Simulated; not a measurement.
Seebeck coefficient (μV/K, mean over directions) of n-type CaSe (Fm-3m) against carrier density, PBEsol, rigid bands. Computed gap 1.88 eV; densities at which minority carriers matter at this gap, or further valleys turn the trend, are left out. Conductivity mass 0.38 mₑ (harmonic mean over directions), N_c = 2.5e19 cm⁻³ at 300 K.

| electron density | 300 K | 500 K |
|---|---|---|
| 1e16 cm⁻³ | ? | -954 |
| 1e17 cm⁻³ | -689 | -756 |
| 1e18 cm⁻³ | -491 | -557 |
| 3e18 cm⁻³ | ? | ? |
| 1e19 cm⁻³ | -295 | -360 |
| 3e19 cm⁻³ | -206 | -268 |
| 1e20 cm⁻³ | -121 | -174 |
| 3e20 cm⁻³ | -65 | -103 |
| 1e21 cm⁻³ | -31 | -51 |

### Question
Fill in the missing entries.

### Answer

- 1e16 cm⁻³, 300 K: -887
- 3e18 cm⁻³, 300 K: -397
- 3e18 cm⁻³, 500 K: -463

Rigid bands with a gap fixed in temperature, one relaxation time for all states, no polarons or phonon drag, and whether or not such doping can be reached. Spin-orbit coupling is left out.

Formula and space group known from diffraction (Crystallography Open Database), not checked to be the room-temperature form: CaSe (Fm-3m).
